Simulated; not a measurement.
(AlN)3/(GaN)5 wurtzite (10-10) superlattice on AlN, space group Pmn2_1.

The geometry comes from a PBE relaxation.

```
CELL_PARAMETERS angstrom
      3.13024     0.00000     0.00000
      0.00000     5.01809     0.00000
      0.00000     0.00000    22.38255
ATOMIC_POSITIONS crystal
  Al 0.00000 0.99497 0.99982
  N  0.00000 0.37371 0.00084
  Al 0.50000 0.49449 0.04040
  N  0.50000 0.87478 0.03993
  Al 0.50000 0.99327 0.12074
  N  0.50000 0.37473 0.12106
  Al 0.00000 0.49327 0.16142
  N  0.00000 0.87473 0.16110
  Al 0.00000 0.99449 0.24176
  N  0.00000 0.37478 0.24223
  Al 0.50000 0.49497 0.28233
  N  0.50000 0.87371 0.28131
  Ga 0.50000 0.99704 0.36474
  N  0.50000 0.38397 0.36305
  Ga 0.00000 0.49690 0.40777
  N  0.00000 0.88255 0.40896
  Ga 0.00000 0.99790 0.49219
  N  0.00000 0.38263 0.49112
  Ga 0.50000 0.49792 0.53523
  N  0.50000 0.88260 0.53626
  Ga 0.50000 0.99792 0.61953
  N  0.50000 0.38261 0.61852
  Ga 0.00000 0.49792 0.66262
  N  0.00000 0.88261 0.66363
  Ga 0.00000 0.99792 0.74693
  N  0.00000 0.38260 0.74590
  Ga 0.50000 0.49790 0.78996
  N  0.50000 0.88263 0.79104
  Ga 0.50000 0.99690 0.87439
  N  0.50000 0.38255 0.87319
  Ga 0.00000 0.49704 0.91742
  N  0.00000 0.88397 0.91910
```

These are HSE06 (plane waves to 420 eV, PAW) values and carry that method's errors. Spin–orbit coupling is left out. Its k-point mesh 5×4×1, Fermi–Dirac width 0.01 eV. HSE06 ran on meshes of its own (5×4×1); its edges and gaps are taken over the mesh and over extra points off it, mostly where PBE has its edges.

Problem. List the levels next to the gap at (0.000, 0.000, 0.500) of this cell's own (folded) zone, from the top of the valence band (the table ends after a fixed count of bands, which can cut a degenerate set).

Solution. 
```
band  E − E_v (eV)
----  ------------
v4          -0.264
v3          -0.158
v2          -0.003
v1           0.000
c1           3.706
c2           4.279
c3           5.495
c4           5.598
```
